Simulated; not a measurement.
Cubic perovskite CsCaF3, treated with HSE06 (plane waves, PAW).

Run with plane-wave cutoff 460 eV, 6×6×6 k mesh, Fermi–Dirac smearing 0.01 eV, scalar-relativistic PAW data made under PBE.

Pressure at four volumes; x = ln(V/18.836 Å³). One pressure is withheld.

```csv
V (Å³/atom),x,P (GPa)
17.850,-0.0538,2.91
18.836,0.0000,-0.12
19.259,0.0222,-1.16
19.729,0.0463,?
```

### Question
Pass a parabola P(x) through the three rows shown, estimate the bulk modulus and its pressure derivative near zero pressure, and predict the withheld pressure.

### Answer
Slopes between the rows: (-0.12 − (2.91))/(0.0000 − (-0.0538)) = -56.32 and (-1.16 − (-0.12))/(0.0222 − (0.0000)) = -46.85 GPa. Their difference over the span 0.0760 is c = 9.47/0.0760 = 124.6 GPa, so P(x) = 2.91 + (-56.32)(x − (-0.0538)) + 124.6 (x − (-0.0538))(x − (0.0000)). At the middle row B = −dP/dx = −[-56.32 + 124.6 × 0.0538] = 49.6 GPa, and B′ = dB/dP = 2c/B = 5.0. At x = 0.0463 the parabola gives -2.15 GPa; the run gives -2.17 GPa. The Birch–Murnaghan fit to the energies at all volumes has B0 = 50.1 GPa and B′ = 4.7.

Measured, for comparison: bulk modulus 50.9 GPa (room temperature, no zero-point or thermal correction; as tabulated in Vaitheeswaran et al. (2016), arXiv:1609.00541). Computed less measured: bulk modulus -1.6 % (against room or unstated temperature, where such soft solids are markedly softer).

Note: all points are single-point runs with the ideal cubic structure held fixed; distortions to lower symmetry were not tested.

Spin–orbit coupling is not included.
